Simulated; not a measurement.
**Hf: response to strain**

The parent structure is Hf in the hcp (Mg type) structure (space group P6_3/mmc, No. 194; a = 3.158 Å, c = 5.004 Å; relaxed with 0.1 eV smearing). Axes: x lies along a and z along c of the hexagonal cell.

Strains are applied to the cell and any free atomic positions relax.

All numbers come from PBEsol/PAW, without spin-orbit coupling.

Candidates:
(a) uniaxial strain ε_zz = −3.00 %
(b) uniaxial strain ε_zz = +1.50 %
(c) uniaxial strain ε_zz = −0.50 %
(d) uniaxial strain ε_zz = +1.00 %

Notes on the quantities. energy relative to the base: free energy F.

Q: Order them by energy relative to the base, lowest first.

A: (c) uniaxial strain ε_zz = −0.50 % (+0.4 meV/atom), (d) uniaxial strain ε_zz = +1.00 % (+1.4 meV/atom), (b) uniaxial strain ε_zz = +1.50 % (+3.0 meV/atom), (a) uniaxial strain ε_zz = −3.00 % (+13 meV/atom)

Stability against distortions was not tested. The final runs are not spin-polarised.
